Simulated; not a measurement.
Input:

```yaml
crystal:
  lattice:
    - [3.95190, 0.00000, 0.00000]
    - [0.00000, 3.95190, 0.00000]
    - [1.97595, -1.97595, 2.94207]
  atoms:
    - { symbol: Ge, position: [0.00000, 0.00000, 0.00000] }
    - { symbol: Ge, position: [0.75000, 0.75000, 0.50000] }
```

No spin polarisation.

All numbers come from PBE (plane waves to 420 eV, PAW, scalar-relativistic without spin-orbit coupling). Γ-centred 14×14×14 mesh, Fermi–Dirac width 0.05 eV.

### Question
Predict the pressure, band gap and space group.

### Answer
The pressure (mean of the normal stresses, compression positive) is 2.6 GPa and the band gap is zero. The space group is I4_1/amd (No. 141).

The cells carry an imposed strain or load. Whether these cells are dynamically stable was not tested. The cell was made from Ge in the diamond structure (space group Fd-3m, No. 227) by this change: biaxial strain −3.00 %, plane normal [001], relaxed out of plane. The zero or small gap of Ge can change with the level of theory.

The program is a first-principles code.
